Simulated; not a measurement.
# BeTe under a change: biaxial strain −1.67 %, plane normal [111], relaxed out of plane

The reference is BeTe in the zinc blende structure (space group F-43m, No. 216; a = 5.664 Å). Axes: x, y, z lie along the cube axes.

The change: compressive biaxial strain of 1.67 % in the plane normal to [111], as in epitaxy on a mismatched substrate; the out-of-plane cell vector and the atoms relax.

Level of theory: PBE (PAW, no SOC). Settings: 10×10×10 k-points, 0.05 eV Fermi–Dirac smearing.

```json
[
 {"quantity": "volume per atom", "base": "22.71 Å³", "changed": "22.10 Å³", "shift": "-0.61 Å³"},
 {"quantity": "space group", "base": "F-43m (No. 216)", "changed": "R3m (No. 160)", "shift": "–"},
 {"quantity": "shortest interatomic distance", "base": "2.452 Å", "changed": "2.424 Å", "shift": "-0.028 Å"},
 {"quantity": "energy relative to the base (free energy F)", "base": "0 meV/atom", "changed": "+5.7 meV/atom", "shift": "+5.7 meV/atom"},
 {"quantity": "band gap", "base": "2.03 eV", "changed": "1.88 eV", "shift": "-0.15 eV"},
 {"quantity": "gap character", "base": "–", "changed": "indirect, Γ → F", "shift": "–"},
 {"quantity": "valence-band top at Γ (three highest levels, from the VBM)", "base": "0.00, 0.00, 0.00 eV", "changed": "0.00, 0.00, -0.20 eV", "shift": "–"},
 {"quantity": "valley order (the lowest conduction-band minima on the path, energy above the VBM, named in the base's zone)", "base": "X along ⟨100⟩ 2.03 eV; L along ⟨111⟩ 3.04 eV", "changed": "X along [100] 1.88 eV; L along [1-11] 2.98 eV; L along [111] 3.24 eV; Γ 3.32 eV", "shift": "–"},
 {"quantity": "out-of-plane strain", "base": "–", "changed": "+0.66 %", "shift": "–"},
 {"quantity": "ratio −ε⊥/ε∥", "base": "–", "changed": "0.40", "shift": "–"}
]
```

Final structure (turned so that z lies along the plane normal):

```
CELL_PARAMETERS angstrom
      3.93783     0.00000     0.00000
      1.96892     3.41026     0.00000
      1.96892    -1.13675     3.29157
ATOMIC_POSITIONS crystal
  Be 0.99813 0.00094 0.00281
  Te 0.50187 0.24906 0.74719
```

With Te present, leaving out spin-orbit coupling can change the band edges. Stability against distortions was not tested. k-point labels follow each cell's own Brillouin zone.
